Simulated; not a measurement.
Consider this model of amorphous germanium telluride (Ge16Te32). The frame is taken from the quench, at a set temperature of 300 K (mean kinetic temperature of the stretch 286 K), run with the CHGNet potential and a short-range wall. The volume is set by the preparation, not predicted. It is a model cell: composition and starting density were chosen by hand, and all elements were melted together. Levels lie close to the Fermi energy in this frame, and no moments were tried. The stretch lasted under a few ps.

```xyz
48
Lattice="11.6427 0.0000 0.0000 0.0000 11.6427 0.0000 0.0000 0.0000 11.6427" Properties=species:S:1:pos:R:3 pbc="T T T"
Ge    11.4060     1.9871     5.4968
Ge     5.5217     5.2669     6.7765
Ge     9.3716     8.5968     1.0343
Ge     1.5351     9.6652     9.8075
Ge     1.8018     4.7848     2.2502
Ge     3.7671     1.3529     5.8444
Ge     8.1709    11.1570     6.7144
Ge     5.6736     7.5231     2.7989
Ge     6.8207     0.3941     0.1767
Ge     7.0005     8.6578     9.5803
Ge     1.3028     5.8308     5.8938
Ge     9.9651     3.5602     1.0866
Ge     1.9361     4.5922    10.0075
Ge     0.8202    10.2946     5.4223
Ge     3.0346     0.1762     1.6673
Ge     9.7874     3.8187     8.5741
Te     2.9709     7.0688     1.1810
Te     6.8704     4.9312     3.4197
Te     3.0279     7.6814     5.7847
Te     9.2787     9.8461    10.2600
Te     4.4202     0.4352    10.4169
Te     0.5026     6.9063     9.4315
Te    10.8642     6.1576     1.6856
Te     9.9277    11.1608     4.4429
Te     5.5806    10.5487     2.4166
Te     9.2895     1.0662     1.6038
Te     4.2326     9.0937    10.3235
Te     3.7109     2.9109     1.4319
Te     7.4404     7.1453     6.9440
Te     1.7029     1.4922     3.7007
Te     8.5714     6.2100     9.4057
Te     2.2399     3.5494     7.4046
Te     0.4924     2.5002    11.6367
Te     8.5493     8.9103     3.5623
Te     2.0201     8.6227     3.2657
Te    10.2094     0.9035     8.2527
Te     7.8524     2.6396    10.8563
Te     5.7283     1.4140     7.9147
Te     1.6798    11.6373     7.8339
Te    10.9521     4.3733     4.6265
Te     6.1511     0.7289     4.3894
Te     5.8223    10.0990     6.9522
Te     4.6311     5.4305     9.1756
Te    11.4378     8.2748     6.8650
Te     7.0372     6.5052     0.7847
Te     0.8231    10.6510     0.4968
Te     4.2658     4.6371     3.9471
Te     7.8193     3.2152     6.8098
```

Calculation: PBE-D3(BJ), scalar-relativistic without spin-orbit coupling, PAW (unnamed code default set, large-core Te) (plane waves to 420 eV). Sampling: one k-point at (1/4, 1/4, 1/4); Fermi-Dirac width 0.05 eV; no spin polarisation. One k-point is coarse where levels lie close to the Fermi energy, as here: forces can move by some tenths of an eV/Å on a denser mesh.

**Question.** What static pressure (without the ions' kinetic part) does the frame have on this sampling and cutoff?

**Answer.** -1.9 kbar

**Question.** List the forces that the calculation returns.

**Answer.** 
```tsv
atom	Fx	Fy	Fz
Ge1	-0.28	-0.10	0.98
Ge2	0.11	-0.40	-0.74
Ge3	0.31	-1.00	-0.15
Ge4	0.32	-0.67	-0.21
Ge5	-0.44	-0.10	-0.03
Ge6	-0.22	-0.04	-0.06
Ge7	1.21	0.70	0.14
Ge8	-0.50	0.24	0.54
Ge9	0.45	-0.84	-0.13
Ge10	-0.26	-0.09	-0.28
Ge11	-1.03	-0.87	0.63
Ge12	-0.11	0.51	-0.33
Ge13	0.19	0.05	-0.12
Ge14	0.49	0.21	0.27
Ge15	0.34	-0.02	-0.19
Ge16	-0.01	-0.47	0.12
Te17	0.50	-0.46	-0.60
Te18	1.19	0.11	-0.18
Te19	1.88	0.90	-0.31
Te20	0.17	1.07	-0.25
Te21	-0.75	-0.34	0.14
Te22	-0.15	0.09	0.17
Te23	-0.37	0.76	-0.19
Te24	0.10	0.70	-0.23
Te25	-0.47	0.08	-0.17
Te26	-0.16	-0.86	0.41
Te27	-0.40	0.44	0.11
Te28	0.86	-0.04	-0.32
Te29	0.36	0.32	-0.21
Te30	0.09	-0.32	0.01
Te31	0.08	-0.29	-0.09
Te32	-0.44	-0.14	-0.11
Te33	0.13	0.36	-0.45
Te34	-0.44	-0.65	0.21
Te35	-0.30	0.42	0.33
Te36	-0.10	-0.06	0.07
Te37	0.48	0.98	-0.20
Te38	0.73	0.36	0.62
Te39	0.04	0.34	-0.46
Te40	-0.78	0.43	-0.47
Te41	0.19	0.48	-0.12
Te42	-1.01	-1.19	0.43
Te43	-0.20	0.26	1.26
Te44	-0.92	-0.44	0.17
Te45	0.49	0.18	-0.51
Te46	-0.45	-0.05	0.56
Te47	-0.67	-0.90	0.62
Te48	-0.26	0.38	-0.67
```
(forces in eV/Å)
